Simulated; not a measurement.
Formation energy of the localised charge states of Al_Si+V_C in 6H silicon carbide (start: the Si(k) site; C(h) 1.89 Å away; 144-site cell, 2×2×1 shifted sampling) against the Fermi level, C-rich (Δμ(C) = 0.00 eV, Δμ(Si) = -0.41 eV, Δμ(Al) = -0.16 eV, bounded by Al4C3 (R-3m); only phases computed here count, gases as isolated molecules at 0 K). Level of theory: PBE, PAW (plane waves to 420 eV).

Charges with a result: +2, +1, 0. Others weren't obtained, and one of them could lie lower, also by skipping a charge.

Details: 144-site cell; 2×2×1 shifted k-points; host gap 2.01 eV; charged states image-corrected; finite-size errors of tenths of an eV; flagged in the runs: a doubtful potential alignment, a host whose relaxation on this sampling wasn't shown to rest.

Left out: charge +2 (carrier in host band states).

```csv
E_F − E_VBM (eV),q = +1,q = 0
0.00,2.13,3.52
0.25,2.38,3.52
0.50,2.63,3.52
0.75,2.88,3.52
1.01,3.13,3.52
1.26,3.38,3.52
1.51,3.64,3.52
1.76,3.89,3.52
2.01,4.14,3.52
```

Crossings of the lowest lines: (+1/0) at 1.39 eV.
